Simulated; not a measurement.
```
CELL_PARAMETERS angstrom
      4.21140     0.00000     0.00000
     -2.10570     3.64718     0.00000
      0.00000     0.00000    20.66415
ATOMIC_POSITIONS crystal
  In 0.00000 0.00000 0.99998
  P  0.00000 0.00000 0.12521
  In 0.66667 0.33333 0.16680
  P  0.66667 0.33333 0.29163
  In 0.33333 0.66667 0.33328
  P  0.33333 0.66667 0.45811
  In 0.00000 0.00000 0.49998
  P  0.00000 0.00000 0.62521
  In 0.33333 0.66667 0.66680
  P  0.33333 0.66667 0.79163
  In 0.66667 0.33333 0.83328
  P  0.66667 0.33333 0.95811
```

Level of theory: PBE (plane waves to 420 eV, PAW). Spin–orbit coupling is left out; PBE gaps are too small against experiment. Its k-point mesh 9×9×2, Fermi–Dirac width 0.01 eV.

### Question
Which polytype is this, and how does it compare with the cubic form?

### Answer
InP 6H (hcchcc), stacking ACBABC, hexagonality 33 %, space group P6_3mc (a stacking that need not occur in nature); +1.8 meV/atom against 3C, layer spacing over a = 0.8178 (ideal 0.8165).
